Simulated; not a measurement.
Consider Sr2SnO4 (space group I4/mmm, No. 139; a = 4.059 Å, c = 12.521 Å).

All numbers come from PBEsol, no spin-orbit coupling.

One change was made to it. Results:

| quantity | base | after |
|---|---|---|
| lattice parameter a | 4.059 Å | 4.024 Å |
| band gap | 2.86 eV | 3.07 eV |
| electron mass | 0.38 mₑ along c, 0.34 mₑ across (at Γ) | 0.38 mₑ along c, 0.34 mₑ across (at Γ) |

Question: Name the change that was made.
A. pressure 3 GPa
B. pressure 15 GPa
C. pressure 7 GPa

Answer: A, pressure 3 GPa. For comparison, the band gap in the other runs: pressure 7 GPa gives 3.32 eV; pressure 15 GPa gives 3.78 eV.

Load acts through the strain it causes; cell and atoms are relaxed under it. Effective masses come from finite differences of ±0.01 Å⁻¹. Whether these cells are dynamically stable was not tested. Competing high-pressure phases were not computed.
